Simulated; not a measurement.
For BaF2 (P6₃/mmc, No. 194, 6 atoms in the cell; start mp-8644; a measured phase of this formula has another space group), LDA (plane waves, PAW) gives:

- lattice constant a: 4.311 Å
- lattice parameter c: 5.791 Å
- bulk modulus: 72.0 GPa
- cohesive energy: 5.91 eV/atom
- band gap: 5.89 eV

**Question.** What does r²SCAN (plane waves, PAW) give for the same quantities?

**Answer.** 
- lattice constant a: 4.402 Å (increases by 2.1 %)
- lattice parameter c: 6.010 Å (grows by 3.8 %)
- bulk modulus: 58.3 GPa (decreases by 19 %)
- cohesive energy: 5.35 eV/atom (decreases by 0.56 eV/atom)
- band gap: 6.65 eV (rises by 0.76 eV)

Changes are worked out from the printed values.

Unless a cell is named, each level is at its own relaxed cell (LDA 15.53, r²SCAN 16.81 Å³/atom).

Levels without +SOC have no spin–orbit coupling; where heavier elements are present it shifts gaps, mostly down, and can invert bands. Density-functional gaps are differences of (generalised) Kohn–Sham levels.

Caveats: the bulk modulus is −V dP/dV from two relaxed cells at ±2 % in volume (LDA, r²SCAN); the relaxation could not lower the start's symmetry, so the cell can be a saddle point above a distorted one (LDA, r²SCAN). The program's density-functional and Hartree–Fock values are scalar-relativistic unless marked +SOC, with PAW data made under PBE.

A start named mp-… is a Materials Project structure, which need not be a measured phase.
